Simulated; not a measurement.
Results of r²SCAN+rVV10 (PAW) for AlCl3 (C2/m, No. 12).

Numerical settings: plane-wave cutoff 560 eV, 8×8×6 k mesh (along the axes of the cell as run), Fermi–Dirac smearing 0.01 eV, scalar-relativistic PAW data made under PBE.

Equation-of-state points:

```csv
V (Å³/atom),E − E_lowest (meV/atom),P (GPa)
21.170,2.54,0.989
21.611,0.59,0.443
22.052,0.00,0.000
22.493,0.50,-0.350
22.934,1.86,-0.617
```

**Question.** Estimate the bulk modulus from the pressures at 21.611 and 22.493 Å³/atom, and compare it with a fit to all energies.

**Answer.** B = −V dP/dV. Between V = 21.611 and 22.493 Å³/atom, dP/dV = (-0.350 − (0.443))/(22.493 − 21.611) = -0.899 GPa per Å³/atom; at the midpoint 22.052 Å³/atom this gives B ≈ 19.8 GPa. The third-order Birch–Murnaghan fit gives V0 = 22.052 Å³/atom, B0 = 19.7 GPa, B′ = 10.8, which lies within 1 % of that estimate.

Shape and atoms are relaxed at each volume.

Note: the bulk modulus comes from volumes at which shape and atoms were relaxed.

Cost on a shared machine: roughly 40 core-minutes.
